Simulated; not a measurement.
The starting structures come from a database of crystals and need not be the phases stable at ambient conditions.

Evanescent states of SrZrO3 (I4/mcm, not sure to be the ambient phase, 10 atoms a cell, 13.9 Å³ an atom, -2 GPa at this level) along the normal of (100)

Calculation: PBEsol (plane waves, PAW).

The gap is the functional's own. No spin-orbit coupling. Mid-gap values are interpolated on the energy grid.

Energies count from the valence-band top; κ is the least over a 6×4 mesh across the current.

```tsv
E (eV)	κ (1/Å)	where
0.09	0.121	Γ
0.27	0.169	Γ
0.45	0.203	Γ
0.63	0.228	Γ
0.81	0.249	Γ
0.99	___	Γ
1.17	___	Γ
1.35	___	Γ
1.53	___	Γ
1.71	___	Γ
1.89	___	Γ
2.07	___	Γ
2.25	___	Γ
2.43	___	Γ
2.61	___	Γ
2.79	0.289	Γ
2.97	0.277	Γ
3.15	0.262	Γ
3.33	0.241	Γ
3.51	0.164	Γ
```

**Question.** Some entries are withheld; supply them.

**Answer.** 
- 0.99, κ (1/Å): 0.265
- 1.17, κ (1/Å): 0.278
- 1.35, κ (1/Å): 0.288
- 1.53, κ (1/Å): 0.296
- 1.71, κ (1/Å): 0.302
- 1.89, κ (1/Å): 0.306
- 2.07, κ (1/Å): 0.307
- 2.25, κ (1/Å): 0.306
- 2.43, κ (1/Å): 0.303
- 2.61, κ (1/Å): 0.298
